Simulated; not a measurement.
The reference is Se (space group P3_121, No. 152; a = 4.529 Å, c = 5.042 Å; made of chains).

(Cell as relaxed with PBE.)

Levels (PAW, earlier PAW set): PBE (420 eV, no spin-orbit coupling); PBEsol (420 eV, scalar-relativistic without spin-orbit coupling).

Each level relaxes its own structure.

```tsv
quantity	PBE	PBEsol
volume per atom	29.86 Å³	[?]
lattice parameter a	4.529 Å	[?]
lattice parameter c	5.042 Å	[?]
band gap	1.04 eV	[?]
gap character	indirect, L → H	[?]
electron mass	0.16 mₑ along c, 0.37 mₑ across	[?]
```

**Question.** Predict the PBEsol column.

**Answer.** 
- volume per atom, PBEsol: 24.11 Å³
- lattice parameter a, PBEsol: 4.039 Å
- lattice parameter c, PBEsol: 5.120 Å
- band gap, PBEsol: 0.39 eV
- gap character, PBEsol: indirect, L–H (83 % along) → H
- electron mass, PBEsol: 0.087 mₑ

PBE's volume per atom lies 5.75 Å³ above PBEsol's (23.8 %); PBE's lattice parameter a lies 0.490 Å above PBEsol's (12.1 %); PBE's lattice parameter c lies 0.078 Å below PBEsol's (1.5 %); PBE's band gap lies 0.642 eV above PBEsol's; they disagree on the gap character. The two levels end in clearly different cell shapes (a soft spacing or a collapse), which may drive these differences. Neither level is exact; PBEsol is the comparison here, not a measurement.

Effective masses come from finite differences of ±0.01 Å⁻¹. Whether these cells are dynamically stable was not tested. No dispersion term is included, though the crystal is made of chains, so the spacing between them depends strongly on the functional: PBE tends to make it too wide, while PBEsol makes it too narrow here.
